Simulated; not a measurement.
# GaN: band gap against strain

GaN (wurtzite, P6_3mc, 11.371 Å³/atom at rest, c along z) under an equal strain ε in the (0001) plane with the normal axis free, as in a coherent film. PBEsol in a plane-wave DFT program (PAW, default set), 420 eV, 12×12×7 Γ-centred mesh, Fermi-Dirac smearing 0.05 eV; ions are relaxed within the symmetry of each cell. Gaps are the smallest over the k-mesh and a band path, without spin-orbit coupling; in all rows the valence edge lies at Γ and the conduction edge at Γ.

Here s stands for strain and Eg for gap.

| strain (%) | gap (eV) |
|---|---|
| 0.00 | 1.875 |
| 0.60 | 1.837 |
| 1.20 | 1.752 |
| 1.80 | 1.669 |
| 3.00 | ? |

### Question
Fit Eg against s with a straight line, and predict the withheld value at s = 3.00.

### Answer
Means: s 0.90000, Eg 1.7832. About the means, the sum of products is -0.21090 and the sum of squares of s is 1.8000; the slope is their ratio. Least squares gives Eg = 1.8887 - 0.11717·s. Residuals (row less fit): -0.0137, 0.0186, 0.0039, -0.0088; standard error 0.0177 (degrees of freedom: 2). Over these rows the gap moves by -12 ± 1 eV per unit strain. At the withheld row, Eg = 1.8887 - 0.11717 × 3.0 = 1.5372 eV. The calculation gives 1.506 eV, 0.0312 eV below the prediction (8.5 % of the range of Eg with the withheld row counted in). The row lies outside the fitted rows, so this is an extrapolation. From the scatter of the fitted rows alone, a prediction at this place has a standard error of 0.0340 eV, so the miss is 0.9 times that.

One order more doesn't follow all runs of the series either: the gap falls more slowly over the first step than over the later ones, as where another valence band takes over at Γ. The residuals thus come from a kink among the fitted rows, not from random scatter. Rows are the converged runs of the series near zero and its far end.
